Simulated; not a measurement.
The starting structures come from a database of crystals and need not be the phases stable at ambient conditions.

Here is the system:

```yaml
crystal:
  lattice:
    - [3.88603, 0.00000, 0.00000]
    - [-1.94302, 3.36540, 0.00000]
    - [1.94301, 1.12180, 6.43081]
  atoms:
    - { symbol: Ga, position: [0.12926, 0.56463, 0.30611] }
    - { symbol: Ga, position: [0.87074, 0.43537, 0.69389] }
    - { symbol: P, position: [0.88523, 0.94261, 0.17216] }
    - { symbol: P, position: [0.11477, 0.05739, 0.82784] }
```

Space group of this cell: R-3m. The cell is taken as given; by r2SCAN its mean pressure is -2.3 GPa.

Level of theory: r2SCAN (plane waves, PAW).

The current runs along the normal of the first two printed vectors; no spin-orbit coupling. Scaled by the factor s: the length along the current (ions clamped). Meshes 10×10×10 and 12×12 across the current in all rows.

| s | mean pressure (GPa) | slowest mid-gap decay constant κ (1/Å) |
|---|---|---|
| 0.97 | 0.4 | ? |
| 1.00 | -2.3 | 0.095 |
| 1.03 | -4.4 | 0.077 |

Q: Take the slope of the slowest mid-gap decay constant κ against ln s from the two given rows, extrapolate to s = 0.97, and say what the run there gives.

A: Slope = (0.077 − 0.095) / ln 1.03 = -0.609 1/Å. The line gives 0.095 + (-0.609) × ln 0.97 = 0.114 1/Å. The run gives 0.112 1/Å, 0.002 1/Å under the line, 8 % of the predicted step.
